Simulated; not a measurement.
What biaxial strain −2.00 %, plane normal [001], relaxed out of plane does to SnTe

Take SnTe in the rock salt structure (space group Fm-3m, No. 225; a = 6.235 Å) as the base. Axes: x, y, z lie along the cube axes.

It is then changed as follows: biaxial strain −2.00 %, plane normal [001], relaxed out of plane (Cartesian); in-plane vectors clamped, the third vector and the atoms free.

Method: plane-wave PAW DFT at the LDA level (unnamed code 420 eV), no spin-orbit coupling. Γ-centred 9×9×9 mesh, Fermi–Dirac width 0.05 eV.

The volume per atom falls by 1.18 Å³, from 30.30 Å³ to 29.12 Å³ and the space group goes from Fm-3m (No. 225) to I4/mmm (No. 139). The shortest interatomic distance drops by 0.062 Å to 3.055 Å and the energy grows by 12 meV/atom. The band gap decreases by 0.09 eV (0.16 eV → 0.07 eV) (uncertain: in the strained cell the Fermi level lies in the conduction band) and the out-of-plane strain comes out as +0.08 %. The ratio −ε⊥/ε∥ comes out as 0.04 and the mean in-plane stress (compression positive) comes out as +3.4 GPa.

With Te present, leaving out spin-orbit coupling can change the band edges. No phonon test of stability was made. A zero or small gap of SnTe can be the functional's error rather than a property of the material.
